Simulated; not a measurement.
Given:

```
CELL_PARAMETERS angstrom
      0.00000     2.27425     2.31974
      2.27425     0.00000     2.31974
      2.27425     2.27425     0.00000
ATOMIC_POSITIONS crystal
  Ga 0.00000 0.00000 0.00000
  N  0.25000 0.25000 0.25000
```

No spin polarisation.

Calculations: PBE (PAW, spin-orbit coupling left out). k-mesh 12×12×12 (Γ-centred); smearing 0.05 eV (Fermi–Dirac).

**Question.** Predict the stress and band gap.

**Answer.** Stress (xx, yy, zz, yz, xz, xy; compression positive): (-2.43, -2.43, -4.98, 0.00, 0.00, 0.00) GPa
Band gap: 1.38 eV

The cells carry an imposed strain or load. No phonon test of stability was made. The cell was made from GaN in the zinc blende structure (space group F-43m, No. 216) by this change: uniaxial strain ε_zz = +2.00 %. This is not the structure that GaN has at room temperature and ambient pressure.
